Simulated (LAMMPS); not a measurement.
An MD run on a melt made from Si (diamond structure), 1728 atoms, at 2360 K and 0 GPa, brought to that temperature within a few picoseconds.

All values are model results, not measurements: classical MD, pair style tersoff/mod/c, file Si.tersoff.modc; code LAMMPS.

| Quantity | Value |
|---|---|
| state found | liquid |
| density | 2.366 ± 0.001 g/cm³ |
| volume per atom | 19.713 ± 0.010 Å³ |
| enthalpy per atom | -3.6384 ± 0.0005 eV |
| first peak of g(r) | 2.39 Å, height 2.8 |
| coordination number | 4.55 (counted to 2.90 Å) |
| most common Si-Si-Si angle | in the 3° bin centred on 94.5° (mean of all 105°) |
| self-diffusion coefficient of Si (not corrected for cell size; error set to 5 % at least) | (6.9 ± 0.3) × 10^-5 cm²/s |
| shear viscosity (Green-Kubo) | 2.5 ± 0.3 mPa s |
| mean frequency of the velocity spectrum | 9.3 THz |
| cost | very roughly 14 core-minutes |

Potential: file Si.tersoff.modc of the LAMMPS distribution.

States go by the mean squared displacement: a species diffuses where it passes 1.5 Å², still rises and gives D over 1e-6 cm²/s; a crystal has left its structure where atoms lie 0.35 Å off their sites on average or a cubic box changes its shape by 3 %.

The ± values are statistical; the model's systematic error is not in them.
